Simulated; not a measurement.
## PBE against r2SCAN: Ti, tensor shear ε_xy = +1.75 %

The parent structure is Ti (space group P6/mmm, No. 191; a = 4.5810 Å, c = 2.8322 Å; a cell from a computed database, its experimental status unchecked; relaxed with 0.1 eV smearing). Axes: x lies along a and z along c of the hexagonal cell.

(Cell as relaxed with PBE.)

Levels (PAW, earlier PAW set): PBE (420 eV, no spin-orbit coupling); r2SCAN (500 eV, no spin-orbit coupling).

Each level relaxes its own structure.

```tsv
base	PBE	r2SCAN
volume per atom	17.16 Å³	17.03 Å³
lattice parameter a	4.581 Å	4.568 Å
band gap	zero	zero
```

One thing is altered: tensor shear ε_xy = +1.75 % (engineering shear γ = 0.0350); the atoms relax in the strained cell.

```json
[
 {"quantity": "stress (xx, yy, zz, yz, xz, xy; compression positive)", "PBE": "(0.1, 0.1, 0.0, 0.0, 0.0, -1.9) GPa", "r2SCAN": "(0.0, 0.1, 0.0, 0.0, 0.0, -2.1) GPa"},
 {"quantity": "shortest interatomic distance", "PBE": "2.604 Å", "r2SCAN": "2.592 Å"},
 {"quantity": "energy relative to the base (free energy F)", "PBE": "+3.6 meV/atom", "r2SCAN": "+4.0 meV/atom"}
]
```

PBE's shortest interatomic distance lies 0.012 Å above r2SCAN's (0.4 %); PBE's energy relative to the base lies 0.4 meV/atom below r2SCAN's. Neither level is exact; r2SCAN is the comparison here, not a measurement.

No phonon test of stability was made. The final runs are not spin-polarised. This is not the structure that Ti has at room temperature and ambient pressure.
